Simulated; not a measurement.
## Fe8N: response to strain

Take Fe$_{8}$N (space group I4/mmm, No. 139; ferromagnetic; a cell from a computed database, its experimental status unchecked) as the base.

```xyz
9
Lattice="-2.7844 2.7844 3.0716 2.7844 -2.7844 3.0716 2.7844 2.7844 -3.0716" Properties=species:S:1:pos:R:3 pbc="T T T"
Fe     2.7844     0.0000     1.5358
Fe     0.0000     2.7844     1.5358
Fe     0.0000     0.0000     1.8016
Fe     0.0000     0.0000     4.3416
Fe     1.3537     1.3537     0.0000
Fe     1.4307     1.4307     3.0716
Fe     1.4307    -1.4307     3.0716
Fe    -1.4307     1.4307     3.0716
N      0.0000     0.0000     0.0000
```

Cartesian axes are those of the cell as printed.

Strains are applied to the cell and any free atomic positions relax.

Computed with PBEsol, no SOC.

Notes on the quantities. energy relative to the base: free energy F; pressure: mean of the normal stresses, compression positive.

```tsv
variant	volume per atom	largest site moment	energy relative to the base	pressure
base	10.58 Å³	2.76 μB	0 meV/atom	0.0 GPa
isotropic strain +1.48 %	11.06 Å³	2.83 μB	+13 meV/atom	-8.3 GPa
uniaxial strain ε_xx = −3.01 %	10.27 Å³	2.70 μB	+9.3 meV/atom	6.4 GPa
uniaxial strain ε_xx = −0.52 %	10.53 Å³	2.75 μB	+0.3 meV/atom	1.1 GPa
tensor shear ε_yz = −2.38 %	10.58 Å³	2.74 μB	+8.3 meV/atom	0.4 GPa
```

The magnetic state is the one reached from the starting moments; the real material's order can differ, and small cells can't hold many antiferromagnetic ones. Without a gap, meshes like the base's 12×12×12 leave anisotropic stresses uncertain by several tenths of a GPa, and small strain energies with them. No phonon test of stability was made.
